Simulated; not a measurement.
## Sb2Te3 under a change: Sb → Bi

Consider Sb2Te3 in the Bi2Te3 type structure (space group R-3m, No. 166; a = 4.2859 Å, c = 30.9304 Å (hexagonal axes)).

It is then changed as follows: full substitution Sb → Bi, then cell and atoms are relaxed.

All numbers come from r2SCAN+rVV10, no spin-orbit coupling. k-mesh 9×9×9 (Γ-centred); smearing 0.05 eV (Fermi–Dirac).

```json
[
 {"quantity": "volume per atom", "base": "32.80 Å³", "changed": "35.00 Å³", "shift": "+2.192 Å³"},
 {"quantity": "density", "base": "6.34 g/cm³", "changed": "7.60 g/cm³", "shift": "+1.26 g/cm³"},
 {"quantity": "lattice parameter a", "base": "4.286 Å", "changed": "4.394 Å", "shift": "+0.108 Å"},
 {"quantity": "c/a ratio", "base": "7.217", "changed": "7.143", "shift": "-0.074"},
 {"quantity": "space group", "base": "R-3m (No. 166)", "changed": "R-3m (No. 166)", "shift": "–"},
 {"quantity": "band gap", "base": "0.27 eV", "changed": "0.68 eV", "shift": "+0.402 eV"},
 {"quantity": "gap character", "base": "direct at Γ", "changed": "direct at Γ", "shift": "–"},
 {"quantity": "width of the top valence band", "base": "1.49 eV", "changed": "1.29 eV", "shift": "-0.20 eV"},
 {"quantity": "electron mass", "base": "0.16 mₑ along c, 0.091 mₑ across (at Γ)", "changed": "0.43 mₑ along c, 0.090 mₑ across (at Γ)", "shift": "–"},
 {"quantity": "hole mass", "base": "0.14 mₑ along c, 0.056 mₑ across (at Γ)", "changed": "0.43 mₑ along c, 0.12 mₑ across (at Γ)", "shift": "–"},
 {"quantity": "valence-band top at Γ (three highest levels, from the VBM)", "base": "0.00, -1.36, -1.36 eV", "changed": "0.00, -0.85, -0.85 eV", "shift": "–"}
]
```

Cost of the whole job for the changed cell (relaxation, final SCF and bands): very roughly 15 core-minutes.

With Bi, Sb and Te present, leaving out spin-orbit coupling can change the band edges. Masses are band curvatures over ±0.01 Å⁻¹ around the edge. No phonon test of stability was made. A zero or small gap of Sb2Te3 can be the functional's error rather than a property of the material.
